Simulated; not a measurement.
Start from SrTiO₃ in the cubic perovskite structure (space group Pm-3m, No. 221; a = 3.936 Å). Axes: x, y, z lie along the cube axes.

One thing is altered: strain tensor (xx, yy, zz, yz, xz, xy) = (+0.36, +0.71, +0.48, +0.11, −0.01, +1.24) %, atoms relaxed at fixed cell.

The values are results of PBE, spin-orbit coupling left out, earlier PAW set, not measurements.

Problem. Give the band edges at the high-symmetry points of the new zone, measured from its valence-band maximum.

Solution. 
```
point  valence edge (eV)  conduction edge (eV)
-----  -----------------  --------------------
Γ                  -0.31                  1.76
X                  -0.62                  1.94
Y                  -0.73                  1.94
Z                  -0.73                  1.94
R₂                  0.00                  4.20
T₂                 -0.09                  3.56
U₂                 -0.10                  3.57
V₂                 -0.09                  3.59
```

The gap is 1.76 eV, indirect, R₂ → Γ.

No phonon test of stability was made. The final runs are not spin-polarised. Many cubic perovskites are stable only at high temperature; tilts and polar distortions were not tested. Labels are those of the standard path for the cell's own space group.
